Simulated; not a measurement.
# Pressure series in KF

Base system: KF in the rock salt structure (space group Fm-3m, No. 225).

Space group Fm-3m (No. 225); a = b = c = 5.307 Å, α = β = γ = 90.00°

| atom | site | symmetry | x | y | z |
|---|---|---|---|---|---|
| K | 4a | m-3m | 0.0000 | 0.0000 | 0.0000 |
| F | 4b | m-3m | 0.5000 | 0.5000 | 0.5000 |
(The calculation used a cell of 2 atoms; values per cell refer to that cell.)

Cell and atoms are relaxed at each pressure.

The values are results of PBEsol, no SOC, not measurements.

Notes on the quantities. enthalpy: H = E + PV relative to the base's energy.

```tsv
change	band gap	volume per atom	enthalpy	electron mass
base	6.15 eV	18.68 Å³	–	0.54 mₑ (at Γ)
pressure −2 GPa	5.80 eV	20.06 Å³	-0.24 eV/atom	0.55 mₑ (at Γ)
pressure −1 GPa	5.99 eV	19.30 Å³	-0.12 eV/atom	0.54 mₑ (at Γ)
pressure 0.3 GPa	6.20 eV	18.51 Å³	+0.03 eV/atom	0.54 mₑ (at Γ)
pressure 0.7 GPa	6.26 eV	18.31 Å³	+0.08 eV/atom	0.53 mₑ (at Γ)
pressure 1.5 GPa	6.37 eV	17.93 Å³	+0.17 eV/atom	0.53 mₑ (at Γ)
pressure 3 GPa	6.55 eV	17.33 Å³	+0.34 eV/atom	0.53 mₑ (at Γ)
pressure 5 GPa	6.77 eV	16.67 Å³	+0.55 eV/atom	0.52 mₑ (at Γ)
pressure 7.5 GPa	7.01 eV	16.01 Å³	+0.80 eV/atom	0.52 mₑ (at Γ)
pressure 10 GPa	7.21 eV	15.47 Å³	+1.05 eV/atom	0.51 mₑ (at Γ)
```

Load acts through the strain it causes; cell and atoms are relaxed under it. Effective masses come from finite differences of ±0.01 Å⁻¹. Whether these cells are dynamically stable was not tested. No other phases were tried under pressure.
